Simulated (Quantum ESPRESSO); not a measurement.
A user runs Quantum ESPRESSO on NiAgF3 (Cmcm, 10 atoms in the cell) and asks whether the run is sound. The aim is a self-consistent single point with DFT, PBEsol+U, plane waves, PSlibrary PAW (PBE) pseudopotentials.

Input as run:

```fortran
&CONTROL
    calculation = 'scf'
    prefix = 'run'
    outdir = './tmp'
    pseudo_dir = './'
    tprnfor = .true.
    tstress = .true.
/
&SYSTEM
    ibrav = 0
    nat = 10
    ntyp = 3
    ecutwfc = 55
    ecutrho = 330
    occupations = 'smearing'
    smearing = 'gaussian'
    degauss = 0.05
    nspin = 2
    starting_magnetization(1) = 0.200
    input_dft = 'pbesol'
/
&ELECTRONS
    conv_thr = 1.0d-10
    mixing_beta = 0.4
/
ATOMIC_SPECIES
Ni    58.6934  Ni.pbe-n-kjpaw_psl.1.0.0.UPF
Ag   107.8682  Ag.pbe-n-kjpaw_psl.1.0.0.UPF
F     18.9984  F.pbe-n-kjpaw_psl.1.0.0.UPF
ATOMIC_POSITIONS {angstrom}
Ni    0.0000000000    0.0000000000    0.0000000000
Ni    0.0000000000    0.0000000000    3.8169550000
Ag    1.5244300000   -2.6830645900    1.9084775000
Ag    1.5244300000    2.6830645900    5.7254325000
F     1.5244300000   -1.3146470042    7.2676349982
F     1.5244300000    1.3146470042    0.3662750018
F     1.5244300000    1.3146470042    3.4506799982
F     1.5244300000   -1.3146470042    4.1832300018
F     1.5244300000    4.8009916242    1.9084775000
F     1.5244300000   -4.8009916242    5.7254325000
K_POINTS {automatic}
5 5 2  0 0 0
CELL_PARAMETERS {angstrom}
   1.5244300000    -5.4644900000     0.0000000000
   1.5244300000     5.4644900000     0.0000000000
   0.0000000000     0.0000000000     7.6339100000
HUBBARD {atomic}
U Ni-3d 6.2
```

Log, with long lists cut:

```
     file Ni.pbe-n-kjpaw_psl.1.0.0.UPF: wavefunction(s)  4S 3D renormalized
     file Ag.pbe-n-kjpaw_psl.1.0.0.UPF: wavefunction(s)  5S 5P renormalized
     file F.pbe-n-kjpaw_psl.1.0.0.UPF: wavefunction(s)  2S 2P renormalized

     Message from routine setup:
   [... lines left out ...]
   [... 15 lines left out ...]

     Dense  grid:    86765 G-vectors     FFT dimensions: (  64,  64,  90)

     Smooth grid:    47349 G-vectors     FFT dimensions: (  54,  54,  72)

     Initial potential from superposition of free atoms

     starting charge      83.9987, renormalised to      84.0000

     STARTING HUBBARD OCCUPATIONS:

     =================== HUBBARD OCCUPATIONS ===================
     ------------------------ ATOM    1 ------------------------
     Tr[ns(  1)] (up, down, total) =   5.00000  3.00000  8.00000
     Atomic magnetic moment for atom   1 =   2.00000
     SPIN  1
     eigenvalues:
       1.000  1.000  1.000  1.000  1.000
     SPIN  2
     eigenvalues:
       0.600  0.600  0.600  0.600  0.600
     ------------------------ ATOM    2 ------------------------
     Tr[ns(  2)] (up, down, total) =   5.00000  3.00000  8.00000
     Atomic magnetic moment for atom   2 =   2.00000
     SPIN  1
     eigenvalues:
       1.000  1.000  1.000  1.000  1.000
     SPIN  2
     eigenvalues:
       0.600  0.600  0.600  0.600  0.600

     Number of occupied Hubbard levels =   16.0000

     Atomic wfc used for Hubbard projectors are NOT orthogonalized
     Self-consistent Calculation

     iteration #  1     ecut=    55.00 Ry     beta= 0.40

     =================== HUBBARD OCCUPATIONS ===================
     ------------------------ ATOM    1 ------------------------
     Tr[ns(  1)] (up, down, total) =   4.99568  3.75046  8.74615
     Atomic magnetic moment for atom   1 =   1.24522
     SPIN  1
     eigenvalues:
       0.998  0.998  1.000  1.000  1.000
     SPIN  2
     eigenvalues:
       0.491  0.494  0.919  0.919  0.927
     ------------------------ ATOM    2 ------------------------
   [... lines left out ...]
     atom   1 (R=0.147)  charge=  7.4706  magn=  1.7455
     atom   2 (R=0.147)  charge=  7.4706  magn=  1.7455
     atom   3 (R=0.184)  charge=  8.8813  magn=  0.0057
     atom   4 (R=0.184)  charge=  8.8813  magn=  0.0057
     atom   5 (R=0.147)  charge=  6.5032  magn=  0.0541
     atom   6 (R=0.147)  charge=  6.5032  magn=  0.0541
     atom   7 (R=0.147)  charge=  6.5032  magn=  0.0541
     atom   8 (R=0.147)  charge=  6.5032  magn=  0.0541
     atom   9 (R=0.147)  charge=  6.5167  magn=  0.0515
     atom  10 (R=0.147)  charge=  6.5167  magn=  0.0515
     End of self-consistent calculation

     =================== HUBBARD OCCUPATIONS ===================
     ------------------------ ATOM    1 ------------------------
     Tr[ns(  1)] (up, down, total) =   4.99527  3.29940  8.29467
     Atomic magnetic moment for atom   1 =   1.69588
     SPIN  1
     eigenvalues:
       0.999  0.999  0.999  0.999  0.999
     SPIN  2
     eigenvalues:
       0.149  0.155  0.998  0.998  0.999
     ------------------------ ATOM    2 ------------------------
     Tr[ns(  2)] (up, down, total) =   4.99527  3.29940  8.29467
     Atomic magnetic moment for atom   2 =   1.69588
     SPIN  1
     eigenvalues:
       0.999  0.999  0.999  0.999  0.999
     SPIN  2
     eigenvalues:
       0.149  0.155  0.998  0.998  0.999

   [... lines left out ...]
     the Fermi energy is     6.3061 ev
!    total energy              =   -1419.45315863 Ry
     total magnetization       =     4.00 Bohr mag/cell
     absolute magnetization    =     4.04 Bohr mag/cell
   [... lines left out ...]

     Total force =     0.010349     Total SCF correction =     0.000003

          total   stress  (Ry/bohr**3)                   (kbar)     P=      -41.76
  -0.00026880   0.00000000   0.00000000          -39.54        0.00        0.00
   0.00000000  -0.00029209   0.00000000            0.00      -42.97        0.00
   0.00000000   0.00000000  -0.00029079            0.00        0.00      -42.78

   JOB DONE.
```

Q: Is this run sound? If not, what is wrong?

A: The run is not sound. The fault is an energy in the wrong unit. A bare number is read in the key's own unit, and eV, Ry (13.6 eV) and Ha (27.2 eV) lie far apart, so the setting ends up far from the one that was meant. To fix it, convert the value to the unit that the key expects. The run converged in 21 iterations without an error; against the sound input the free energy is nearly the same (within 1 meV/atom), the pressure hardly changes (-4.19 to -4.18 GPa), the largest force moves little (0.099 to 0.103 eV/Å), the broad smearing partly fills levels near the band edges, so that the occupations no longer show the gap (1.59 eV with the sound input), which is no sign of a metal, and the size of the net moment stays at 0.40 μB/atom.

The sound input it was made from differs as follows (other fixes are possible):
```diff
-    degauss = 0.05
+    degauss = 0.0036749
```

With that input, the run converged in 19 iterations: free energy E − TS -19312.6384 eV; top of the valence band (on the code's own zero) 5.03 eV; gap on the k-point mesh 1.59 eV; pressure -4.19 GPa; largest force (vector length) 0.099 eV/Å (DFT, PBEsol+U, plane waves, PSlibrary PAW (PBE) pseudopotentials).

On the sound input: the starting cell comes from a database of computed structures (which also holds hypothetical and non-ambient phases and stackings), without a prior relaxation at this level. The magnetic order is the one reached from the typed start; others were not searched systematically. With U or open f shells several self-consistent states can exist. With a pressure of about -4 GPa the cell is away from its equilibrium volume at this level.
